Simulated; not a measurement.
Energy of CsCl-type NaI (model structure) less that of rock-salt NaI, by level of theory

No measured value is used here.

```csv
level (code),value (meV/atom)
LDA,148
PBE,156
PBEsol,137
PBE-D4,154
rVV10,154
r²SCAN,176
HSE06,166
```

Each level is taken at its own relaxed cell. With PBE-D4, a distance in the relaxed geometry lies near a switch of the dispersion term, which can move the cell. The program's density-functional and Hartree–Fock values are scalar-relativistic unless marked +SOC, with PAW data made under PBE.

A model structure was made by putting elements into a prototype or built by hand; it is no filed structure, need not be a known phase, and can be a saddle point held by its symmetry.

The program is a code for electronic structure.
